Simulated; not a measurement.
Input:

```
KI
1.0
    4.92894     0.00000     0.00000
    0.00000     4.92894     0.00000
    2.46447    -2.46447     3.50777
K I
1 1
Direct
  0.00000   0.00000   0.00000
  0.50000   0.50000   0.00000
```

No spin polarisation.

Level of theory: PBEsol (PAW, spin-orbit coupling left out). Settings: 8×8×8 k-points, 0.05 eV Fermi–Dirac smearing.

Predict the band gap, in-plane stress and electron mass.

The band gap comes out as 3.89 eV and the mean in-plane stress (compression positive) is +0.2 GPa. The electron mass comes out as 0.32 mₑ (at Γ).

Spin-orbit coupling, missing from the scalar runs, can matter with I. The cells carry an imposed strain or load. Masses are band curvatures over ±0.01 Å⁻¹ around the edge. No phonon test of stability was made. The cell was made from KI in the rock salt structure (space group Fm-3m, No. 225) by this change: biaxial strain −0.50 %, plane normal [001], relaxed out of plane.
